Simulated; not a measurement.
Starting structure for a constructed model of the (111)A surface of 3C silicon carbide, Si-terminated, (√3x√3)R30° Bi adatom at H3 (bottom of the slab: 3 H on 3 bottom sites).

```xyz
28
Lattice="4.6457 2.6822 0.0000 -4.6457 2.6822 0.0000 0.0000 0.0000 27.5000" Properties=species:S:1:pos:R:3 pbc="T T T"
C      0.0000     0.0000     9.2009
C     -1.5486     2.6822     9.2009
C      1.5486     2.6822     9.2009
Si    -1.5486     0.8941     9.8331
Si     1.5486     0.8941     9.8331
Si     0.0000     3.5763     9.8331
C     -1.5486     0.8941    11.7297
C      1.5486     0.8941    11.7297
C      0.0000     3.5763    11.7297
Si    -3.0971     1.7881    12.3619
Si     0.0000     1.7881    12.3619
Si     3.0971     1.7881    12.3619
C     -3.0971     1.7881    14.2585
C      0.0000     1.7881    14.2585
C      3.0971     1.7881    14.2585
Si     0.0000     0.0000    14.8907
Si    -1.5486     2.6822    14.8907
Si     1.5486     2.6822    14.8907
C      0.0000     0.0000    16.7873
C     -1.5486     2.6822    16.7873
C      1.5486     2.6822    16.7873
Si    -1.5486     0.8941    17.4195
Si     1.5486     0.8941    17.4195
Si     0.0000     3.5763    17.4195
H      0.0000     0.0000     8.0709
H     -1.5486     2.6822     8.0709
H      1.5486     2.6822     8.0709
Bi    -3.0971     1.7881    19.4291
```

Method: PBE (plane waves to 420 eV, PAW).

Set-up: 28 atoms, 11.4 Å thick at the start with caps and adatoms (thin: gaps and levels are the slab's own); mesh 6x6x1; 0.025 eV smearing; dipole correction on; 6 atoms held, the rest relaxed; symmetry of the start imposed; no spin, no spin-orbit, no U. Held atoms (counted from 1): 1, 2, 3, 4, 5, 6.

Q: Which atoms move most when this structure relaxes, how far, and what energy is gained?

A: the energy falls by 0.49 eV. In PBE it lies 0.11 eV a 1x1 cell over the lowest computed structure of the same composition ((√3x√3)R30° Bi adatom at T4). Moves over a fifth of the largest (Å, atoms counted from 1):

| atom | Δx | Δy | Δz |
|---|---|---|---|
| Bi28 | 0.00 | 0.00 | 0.25 |
| Si22 | -0.06 | 0.03 | 0.02 |
| Si23 | 0.00 | -0.07 | 0.02 |
| Si24 | 0.06 | 0.03 | 0.02 |

Path of the relaxation:

```tsv
step	E − E_final (eV)
1	0.491
2	0.051
3	0.008
4	0.000
5	0.000
```
